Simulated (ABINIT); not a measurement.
ABINIT 10.0.3, DFT, PBE, plane waves, JTH v2.0 PBE PAW: Cd(HO)2 (from the phase in space group 164, mp-625548) (H2O2Cd), 5 atoms. Basis and mesh were picked for this test and aren't claimed converged.

```
Property                                                             Value
----------------------------------------  --------------------------------
cell                                      3.52, 3.52, 4.64 Å; 90, 90, 120°
task                                                                   scf
ecut                                                                 25 Ha
pawecutdg                                                            50 Ha
nband                                                                   16
k mesh (ngkpt)                                                       6×6×4
shiftk                                                               0×0×0
nstep                                                                  100
tolvrs                                                               1e-09
occopt                                                                   7
tsmear                                                            0.002 Ha
prtwf                                                                    0
prtden                                                                   0
paral_kgb                                                                1
ranks over k-points and spins (np_spkpt)                                 2
ranks over bands (npband)                                                1
ranks over FFT planes (npfft)                                            1
bands a rank in one block (bandpp)                                      16
wfoptalg                                                               114
nline                                                          4 (default)
kptopt                                                         1 (default)
k-points after symmetry                                                 24
bands                                                                   16
symmetry operations                                                     12
```

Settings of this run: diemac = 12, iscf = 17, npulayit = 7, iprcel = 0, dielng = 1.07748, diemix = 0.2; 2 ranks.

| iteration | deltaE (Ha) | residm | nres2 |
|---|---|---|---|
| 1 | -8.118E+01 | 7.356E-04 | 6.322E+01 |
| 2 | 8.378E-02 | 1.816E-06 | 2.089E+01 |
| 3 | 3.858E-02 | 8.196E-06 | 4.727E+00 |
| 4 | 3.795E-03 | 3.983E-06 | 3.919E-01 |
| 5 | 6.730E-04 | 1.886E-06 | 4.219E-02 |
| 6 | -1.616E-04 | 1.187E-07 | 2.860E-03 |
| 7 | -9.383E-06 | 3.629E-08 | 1.173E-03 |
| 8 | -9.860E-06 | 1.853E-08 | 3.357E-04 |
| 9 | -3.032E-06 | 1.216E-08 | 2.244E-05 |
| 10 | -3.107E-07 | 9.557E-10 | 1.221E-05 |
| 11 | -2.817E-07 | 2.720E-09 | 3.119E-06 |
| 12 | -9.229E-08 | 1.903E-10 | 1.916E-06 |
| 13 | -6.046E-08 | 4.970E-11 | 1.138E-06 |
| 14 | -3.826E-08 | 8.606E-12 | 7.269E-07 |
| 15 | -2.366E-08 | 1.233E-12 | 4.747E-07 |
| 16 | -1.524E-08 | 1.639E-13 | 3.112E-07 |
| 17 | -1.011E-08 | 1.268E-13 | 2.045E-07 |
| 18 | -7.879E-09 | 1.794E-12 | 1.234E-07 |
| 19 | -4.136E-09 | 6.374E-14 | 7.780E-08 |
| 20 | -2.682E-09 | 3.678E-15 | 5.048E-08 |
| 21 | -1.547E-09 | 3.905E-14 | 3.356E-08 |
| 22 | -1.203E-09 | 2.311E-13 | 2.124E-08 |
| 23 | -7.492E-10 | 7.209E-14 | 1.384E-08 |
| 24 | -5.635E-10 | 2.040E-14 | 8.891E-09 |
| 25 | -2.708E-10 | 7.694E-15 | 5.832E-09 |
| 26 | -8.517E-11 | 1.080E-14 | 3.475E-09 |
| 27 | -1.196E-10 | 1.343E-15 | 2.238E-09 |
| 28 | -9.405E-11 | 3.908E-16 | 1.439E-09 |
| 29 | -8.066E-11 | 1.288E-16 | 9.295E-10 |

It converged after 29 SCF iterations.

### Question
The cycle is slow. Which setting should be changed?

### Answer
This is not unique; one that fits is diemix = 0.7 (default) (11 SCF iterations) or diemix = 1 (11 SCF iterations) or diemix = 0.4 (14 SCF iterations), all else kept. The first change moves the result by: energy under 0.001 meV/atom, forces (largest component) 0.0031 meV/Å, pressure under 0.001 GPa. Counts are of single runs.
